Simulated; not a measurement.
Input and output of a self-consistent single point for AlInSb₂ (P-4m2, 4 atoms in the cell) (unnamed code)

Computed with PBE0, default PAW files made with PBE (plane waves; the unnamed code).

This input was run:

Unnamed-code input:
```yaml
# AlInSb2
crystal:
  lattice:
    - [4.40388000, 0.00000000, 0.00000000]
    - [0.00000000, 4.40388000, 0.00000000]
    - [0.00000000, 0.00000000, 6.20470200]
  atoms:
    - { symbol: Al, position: [0.00000000, 0.00000000, 0.00000000] }
    - { symbol: In, position: [0.50000000, 0.50000000, 0.50000000] }
    - { symbol: Sb, position: [0.00000000, 0.50000000, 0.23337000] }
    - { symbol: Sb, position: [0.50000000, 0.00000000, 0.76663000] }
basis:
  ecutwfc: 420.0
kpoints:
  mp_grid: { grid: [3, 3, 3] }
hamiltonian:
  xc: pbe0
  pseudopotentials: { kind: paw }
scf:
  occupations: { method: gaussian, width: 0.05 }
output:
  forces: true
  eigenvalues: true
  stress: true
```

Output (repeated stretches shortened):

```
WARN output.stress: scf.convergence.dr2_threshold = 1e-7 eV (the SCF's general default) is looser than the 4e-10 eV advised for a printed stress (1e-10 eV for …
WARN output.stress: scf.exx.energy_threshold = 1e-6 eV is looser than the 4e-8 eV advised for a stress under a hybrid functional (1e-8 eV for each atom of the …
WARN dft: RAYON_NUM_THREADS=1 ignored (pool sized by the plan → 1); use --threads N
Pseudopotentials: kind: paw
Pseudopotential: Al, paw, valence charge 3
Pseudopotential: In, paw, valence charge 13
Pseudopotential: Sb, paw, valence charge 15
Crystal: 4 atoms, lattice volume = 120.335 Å³
Basis set: ecut = 420 eV, 2397 PW (Γ), exchange–correlation on 60×60×90 points (8 copies of the dense FFT grid, shifted against one another)
Bands: 28, of which v1, the nominal top of the filled ones, is band 23 counted from 1 (22 counted from 0)
Symmetry: 8 space group operations
Space group: P-4m2 (ITA 115), of the structure as read, at distance tolerance 4.9e-5 Å
k-points: 6 of 27 (time reversal used)
PAW frozen core: Al, regenerated for the run's functional, and the local potential with it
PAW frozen core: In, regenerated for the run's functional, and the local potential with it
PAW frozen core: Sb, regenerated for the run's functional, and the local potential with it
Initial density: superposition of atomic densities (neutral atoms: chi_scale 0, normalization atom), corrected by the library's trained network
Initial wavefunctions: pseudopotential atomic-orbital guess
Eigensolver: davidson
Functional: x = pbe(κ = 0.804, μ = 0.2195149727645171), c = pbe(β = 0.06672455060314922), warm-up for x = 0.75 pbe(κ = 0.804, μ = 0.2195149727645171) + 0.25 exact, c = pbe(β = 0.06672455060314922)
   [... inner SCF lines left out ...]
SCF 1 stopped early in 4 iterations: F = -19104.371534 eV  dr2 = 1.07e-5
Functional: x = 0.75 pbe(κ = 0.804, μ = 0.2195149727645171) + 0.25 exact, c = pbe(β = 0.06672455060314922)
Exchange kernel: α = 0.2500, full range, Wigner–Seitz truncation, v(0) = 7421.8880 eV·Å³, q-mesh 3×3×3, nearest image of the exchange supercell L = 13.21 Å, …
SCF 2 stopped early in 6 iterations: F = -19115.500156 eV  dr2 = 3.54e-6
hybrid outer 1: dexx = +1.789e-2 eV, tail = 6.32e-5 eV
Exchange kernel: α = 0.2500, full range, Wigner–Seitz truncation, v(0) = 7421.8880 eV·Å³, q-mesh 3×3×3, nearest image of the exchange supercell L = 13.21 Å, …
SCF 3 converged in 6 iterations: F = -19115.500024 eV  dr2 = 8.13e-10
hybrid outer 2: dexx = +1.997e-6 eV, tail = 2.30e-8 eV, Δε = 1.62e-3 eV (about 4.80e-5 eV left of the loop's levels), ΔF = 1.20e-2 eV/Å (tail 1.57e-3)
Exchange kernel: α = 0.2500, full range, Wigner–Seitz truncation, v(0) = 7421.8880 eV·Å³, q-mesh 3×3×3, nearest image of the exchange supercell L = 13.21 Å, …
SCF 4 converged in 2 iterations: F = -19115.500024 eV  dr2 = 2.31e-10
hybrid outer 3: dexx = +9.456e-10 eV, tail = 4.87e-10 eV, Δε = 3.80e-5 eV (about 7.84e-6 eV left of the loop's levels), ΔF = 1.31e-4 eV/Å (tail 2.28e-4)
hybrid SCF converged: 3 outer / 14 inner (+4 warm-up), last move |dexx| = 9.46e-10 eV, tail = 4.87e-10 eV
Stability not checked (fock_operator)
Free energy (F): -19115.500024 eV
Frozen-core exchange: fock
Harris-Foulkes:  -19115.500024 eV  (|F-HF|=2.18e-11)
Internal energy: -19115.500024 eV  (E = F + TS)
E sigma→0 (E₀):  -19115.500024 eV
Fermi energy:    7.923628 eV
--- Per-component energies (eV) ---
  E_band       = -548.942662
  E_kinetic    = 684.064585
  E_local      = -5176.862989  (includes V_loc(G=0)·N_el)
  E_nonlocal   = 1104.300188
  E_hartree    = 2287.873566
  E_xc         = -409.618715
  E_vxc        = -248.828179  (∫ρ·V_xc dr)
  E_exx        = -136.491996  (= α·E_x^exact, valence–valence)
  E_paw        = -13777.646646  (= ΣΔE_a)
  E_vpaw       = -1214.379129  (= ΣTr[D̂ρ^β])
  E_aug_tail   = 0.000022  (compensation charges beyond the density's cutoff)
  E_ewald      = -3691.676329
  E_core_change = 0.558287  (= ΣΔE_core)
  E_smearing   = -0.000000  (= −TS)
  E_closure    = 0.000001  (closes the sum)
  Σ components = -19115.500024   (vs F -19115.500024, Δ=0.00e0)
--- Forces (eV/Å), atoms counted from 1 ---
  atom   1  Al    -0.00000000     0.00000000     0.00000000
  atom   2  In    -0.00000000     0.00000000     0.00000000
  atom   3  Sb     0.00000000     0.00000000    -0.12543446
  atom   4  Sb     0.00000000     0.00000000     0.12543446
  max |Σ_I F_I| component: 3.47e-17 eV/Å
--- Stress (GPa, compression-positive) ---
        4.290455       0.000000      -0.000000
        0.000000       4.290455       0.000000
       -0.000000       0.000000       2.800089
  P = ⅓ Tr σ = 3.7937 GPa (37.937 kbar)
  The stress holds the Pulay correction. Without it, at fixed plane waves, as pw.x and ABINIT print it: P = 3.7554 GPa
--- Band table (eV; the first three rows and the last of 6) ---
  k-point 0: bands = ["-23.9783", "-23.9783", "-23.9633", "-23.9613", "-23.9569", "-23.9569", "-23.9449", "-23.9444", "-23.9278", "-23.9245", "-9.7876", "-9.7191", "-9.7191", "-9.6533", "-9.6297", "-5.4582", "-3.0103", "0.2069", "3.9902", "3.9902", [...]
  k-point 1: bands = ["-23.9781", "-23.9781", "-23.9628", "-23.9617", "-23.9571", "-23.9571", "-23.9447", "-23.9445", "-23.9271", "-23.9252", "-9.7889", "-9.7195", "-9.7195", "-9.6521", "-9.6298", "-5.0588", "-3.9603", "1.6946", "4.4046", "4.4046", [...]
  k-point 2: bands = ["-23.9785", "-23.9781", "-23.9619", "-23.9599", "-23.9577", "-23.9574", "-23.9443", "-23.9416", "-23.9274", "-23.9258", "-9.7771", "-9.7376", "-9.7171", "-9.6463", "-9.6380", "-4.6945", "-3.2322", "0.5942", "2.7608", "3.0948", [...]
  k-point 5: bands = ["-23.9799", "-23.9770", "-23.9611", "-23.9595", "-23.9588", "-23.9557", "-23.9413", "-23.9413", "-23.9273", "-23.9268", "-9.7737", "-9.7621", "-9.6942", "-9.6477", "-9.6428", "-3.7348", "-3.2364", "0.5727", "1.2457", "2.8842", [...]
```

The run converged, with 18 iterations in all over 4 SCF loops.

The starting cell comes from a database of computed structures (which also holds hypothetical and non-ambient phases and stackings), without a prior relaxation at this level. Its lattice was rescaled by a random factor within 2.5 % of one. Spin-orbit coupling is off. With a pressure of about 4 GPa the cell is away from its equilibrium volume at this level. The unnamed code's pressure includes its estimate of the finite-basis (Pulay) stress. Another mesh or the band path of this cell gives a smaller gap, so this value is not converged in the mesh.

Cost on one core of a shared machine: roughly 30 s.
